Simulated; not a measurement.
Start of a relaxation of (Si,Ge) alloy cell GeSi (diamond start), prepared with a machine-learned potential:

```yaml
crystal:
  lattice:
    - [-0.00133, 5.61489, 5.61719]
    - [5.61472, -0.00071, 5.61658]
    - [5.61461, 5.61416, -0.00060]
  atoms:
    - { symbol: Ge, position: [0.99446, 0.00217, 0.00135] }
    - { symbol: Ge, position: [0.99605, 0.99667, 0.50391] }
    - { symbol: Si, position: [0.00227, 0.50268, 0.99262] }
    - { symbol: Si, position: [0.99484, 0.50467, 0.50483] }
    - { symbol: Si, position: [0.50498, 0.00478, 0.99477] }
    - { symbol: Si, position: [0.50750, 0.99736, 0.49784] }
    - { symbol: Ge, position: [0.50410, 0.49647, 0.99581] }
    - { symbol: Ge, position: [0.49859, 0.49787, 0.50577] }
    - { symbol: Ge, position: [0.12891, 0.12824, 0.12209] }
    - { symbol: Ge, position: [0.12848, 0.12878, 0.62077] }
    - { symbol: Ge, position: [0.12189, 0.62060, 0.12920] }
    - { symbol: Si, position: [0.12116, 0.62012, 0.62941] }
    - { symbol: Si, position: [0.61938, 0.12078, 0.12997] }
    - { symbol: Si, position: [0.62006, 0.12110, 0.62953] }
    - { symbol: Ge, position: [0.62794, 0.62845, 0.12204] }
    - { symbol: Si, position: [0.62939, 0.62927, 0.62011] }
```

The numbers are results of PBE (plane waves to 420 eV, PAW), not measurements. Scalar-relativistic, without spin–orbit coupling. Its k-point mesh 4×4×4, Fermi–Dirac width 0.01 eV.

Held fixed: nothing of the cell; free forces relaxed under 0.03 eV/Å.

**Question.** What does it relax into, and how much energy is released?

**Answer.** The energy falls by 0.029 eV, and the end has space group P1.

```yaml
crystal:
  lattice:
    - [-0.00020, 5.60034, 5.60057]
    - [5.60057, -0.00017, 5.60054]
    - [5.60053, 5.60028, -0.00014]
  atoms:
    - { symbol: Ge, position: [0.99524, 0.00173, 0.00138] }
    - { symbol: Ge, position: [0.99671, 0.99689, 0.50334] }
    - { symbol: Si, position: [0.00143, 0.50164, 0.99528] }
    - { symbol: Si, position: [0.99671, 0.50300, 0.50334] }
    - { symbol: Si, position: [0.50330, 0.00306, 0.99672] }
    - { symbol: Si, position: [0.50469, 0.99837, 0.49857] }
    - { symbol: Ge, position: [0.50331, 0.49697, 0.99660] }
    - { symbol: Ge, position: [0.49857, 0.49835, 0.50469] }
    - { symbol: Ge, position: [0.12813, 0.12812, 0.12187] }
    - { symbol: Ge, position: [0.12811, 0.12807, 0.62191] }
    - { symbol: Ge, position: [0.12178, 0.62189, 0.12820] }
    - { symbol: Si, position: [0.12183, 0.62192, 0.62824] }
    - { symbol: Si, position: [0.62199, 0.12203, 0.12792] }
    - { symbol: Si, position: [0.62206, 0.12197, 0.62808] }
    - { symbol: Ge, position: [0.62809, 0.62811, 0.12184] }
    - { symbol: Si, position: [0.62803, 0.62788, 0.62203] }
```
